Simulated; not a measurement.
# Effect of strain tensor (xx, yy, zz, yz, xz, xy) = (−1.58, +0.49, −0.03, +0.64, +1.53, −0.11) % on YN

Consider YN in the rock salt structure (space group Fm-3m, No. 225; a = 4.906 Å). Axes: x, y, z lie along the cube axes.

Modification: the symmetric strain tensor [-0.0158 -0.0011 0.0152; -0.0011 0.0049 0.0063; 0.0152 0.0063 -0.0003], atoms relaxed at fixed cell.

Calculations: PBE, no SOC. Γ-centred 12×12×12 mesh, Fermi–Dirac width 0.05 eV.

```tsv
quantity	base	changed	shift
volume per atom	14.76 Å³	14.59 Å³	-0.17 Å³
space group	Fm-3m (No. 225)	P-1 (No. 2)	–
energy relative to the base (free energy F)	0 meV/atom	+10 meV/atom	+10 meV/atom
pressure (mean of the normal stresses, compression positive)	0.00 GPa	1.99 GPa	+1.99 GPa
band gap	0.21 eV	0.05 eV	-0.16 eV
gap character	–	indirect, Γ → V	–
smallest direct gap	0.61 eV	0.47 eV	-0.14 eV
valence-band top at Γ (three highest levels, from the VBM)	0.00, 0.00, 0.00 eV	0.00, -0.12, -0.17 eV	–
valley order (the lowest conduction-band minima on the path, energy above the VBM, named in the base's zone)	X along ⟨100⟩ 0.21 eV	X along [100] 0.05 eV; X along [001] 0.10 eV; X along [010] 0.11 eV	–
stress (xx, yy, zz, yz, xz, xy; compression positive)	–	(5.09, -0.24, 1.11, -1.52, -3.89, 0.16) GPa	–
```

Cost of the whole job for the changed cell (relaxation, final SCF and bands): about 80 core-seconds (a rough figure).

No phonon test of stability was made. A zero or small gap of YN can be the functional's error rather than a property of the material. Labels are those of the standard path for the cell's own space group.
